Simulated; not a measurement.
Consider Sr$_{3}$BiN in the anti-perovskite structure (space group Pm-3m, No. 221; a = 5.250 Å; a cell from a computed database, its experimental status unchecked).

(Cell as relaxed with PBE.)

Levels (PAW, earlier PAW set): PBE (420 eV, scalar-relativistic without spin-orbit coupling); r2SCAN (500 eV, no spin-orbit coupling).

Each level relaxes its own structure.

```tsv
quantity	PBE	r2SCAN
volume per atom	28.95 Å³	[?]
lattice parameter a	5.250 Å	[?]
band gap	0.29 eV	[?]
gap character	direct at Γ	[?]
electron mass (degenerate bands, along [100])	0.099, 0.70 mₑ	[?]
hole mass (degenerate bands, along [100])	0.045, 0.36, 0.36 mₑ	[?]
```

Question: Given the PBE results, estimate those of r2SCAN.

Answer: 
- volume per atom, r2SCAN: 28.51 Å³
- lattice parameter a, r2SCAN: 5.224 Å
- band gap, r2SCAN: 0.60 eV
- gap character, r2SCAN: direct at Γ
- electron mass (degenerate bands, along [100]), r2SCAN: 0.12, 0.68 mₑ
- hole mass (degenerate bands, along [100]), r2SCAN: 0.098, 0.46, 0.46 mₑ

PBE's volume per atom lies 0.434 Å³ above r2SCAN's (1.5 %); PBE's lattice parameter a lies 0.026 Å above r2SCAN's (0.5 %); PBE's band gap lies 0.301 eV below r2SCAN's; the two agree on the gap character. Neither level is exact; r2SCAN is the comparison here, not a measurement.

With Bi present, leaving out spin-orbit coupling can change the band edges. Effective masses come from finite differences of ±0.01 Å⁻¹. Stability against distortions was not tested. A zero or small gap of Sr3BiN can be the functional's error rather than a property of the material.
